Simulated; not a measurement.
Start of a relaxation of (ZnSe)6/(CdS)6 wurtzite (0001) superlattice on CdS (ZnSe held in this type, which need not be the stable form):

```
CELL_PARAMETERS angstrom
      4.19629     0.00000     0.00000
     -2.09815     3.63410     0.00000
      0.00000     0.00000    39.79708
ATOMIC_POSITIONS crystal
  Zn 0.33333 0.66667 0.00000
  Se 0.33333 0.66667 0.06081
  Zn 0.66667 0.33333 0.08087
  Se 0.66667 0.33333 0.14168
  Zn 0.33333 0.66667 0.16174
  Se 0.33333 0.66667 0.22255
  Zn 0.66667 0.33333 0.24260
  Se 0.66667 0.33333 0.30342
  Zn 0.33333 0.66667 0.32347
  Se 0.33333 0.66667 0.38429
  Zn 0.66667 0.33333 0.40434
  Se 0.66667 0.33333 0.46515
  Cd 0.33333 0.66667 0.48582
  S  0.33333 0.66667 0.55034
  Cd 0.66667 0.33333 0.57162
  S  0.66667 0.33333 0.63614
  Cd 0.33333 0.66667 0.65742
  S  0.33333 0.66667 0.72194
  Cd 0.66667 0.33333 0.74322
  S  0.66667 0.33333 0.80774
  Cd 0.33333 0.66667 0.82901
  S  0.33333 0.66667 0.89353
  Cd 0.66667 0.33333 0.91481
  S  0.66667 0.33333 0.97933
```

Calculation: PBE (plane waves to 420 eV, PAW). Spin–orbit coupling is left out. Its k-point mesh 9×9×1, Fermi–Dirac width 0.01 eV.

Held fixed: cell quantities a, b, angles; free forces relaxed under 0.02 eV/Å.

Question: What does it relax into, and how much energy is released?

Answer: The energy falls by 0.212 eV, and the end has space group P3m1, which the start had and the run cannot lower.

```
CELL_PARAMETERS angstrom
      4.19629     0.00000     0.00000
     -2.09815     3.63410     0.00000
      0.00000     0.00000    40.07753
ATOMIC_POSITIONS crystal
  Zn 0.33333 0.66667 0.99610
  Se 0.33333 0.66667 0.05829
  Zn 0.66667 0.33333 0.07717
  Se 0.66667 0.33333 0.13945
  Zn 0.33333 0.66667 0.15846
  Se 0.33333 0.66667 0.22070
  Zn 0.66667 0.33333 0.23974
  Se 0.66667 0.33333 0.30198
  Zn 0.33333 0.66667 0.32107
  Se 0.33333 0.66667 0.38332
  Zn 0.66667 0.33333 0.40216
  Se 0.66667 0.33333 0.46419
  Cd 0.33333 0.66667 0.48996
  S  0.33333 0.66667 0.55384
  Cd 0.66667 0.33333 0.57503
  S  0.66667 0.33333 0.63907
  Cd 0.33333 0.66667 0.66025
  S  0.33333 0.66667 0.72430
  Cd 0.66667 0.33333 0.74547
  S  0.66667 0.33333 0.80952
  Cd 0.33333 0.66667 0.83069
  S  0.33333 0.66667 0.89475
  Cd 0.66667 0.33333 0.91604
  S  0.66667 0.33333 0.98030
```
